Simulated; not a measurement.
Consider MnO in the rock salt structure (space group Fm-3m, No. 225; a = 4.439 Å; ferromagnetic; relaxed with 0.1 eV smearing). Axes: x, y, z lie along the cube axes.

Calculations: PBE (plane waves to 420 eV, PAW, spin-orbit coupling left out).

One thing is altered: the cell is scaled by 0.9823 in all directions, atoms relaxed at fixed cell.

Stress of the strained cell less that of the base (GPa, compression positive):
```
    6.4     0.0     0.0
    0.0     6.4     0.0
    0.0     0.0     6.4
```

**Question.** Which secant stiffness values (nonlinear terms included at this strain) does this give?

**Answer.** B = −ΔP/(ΔV/V₀) with ΔV/V₀ = -0.0522: B ≈ 122 GPa.

As a check, the harmonic strain energy ½ V₀ σ:ε is 12 meV/atom; the computed energy rise is 11 meV/atom.

Stability against distortions was not tested. No Hubbard U is applied and the magnetic state is the run's own (MnO ferromagnetic); other magnetic orders, which need larger cells, were not tried and can change the gap. In its common phase, real MnO is an antiferromagnetic insulator at low temperature.

The program is a first-principles code.
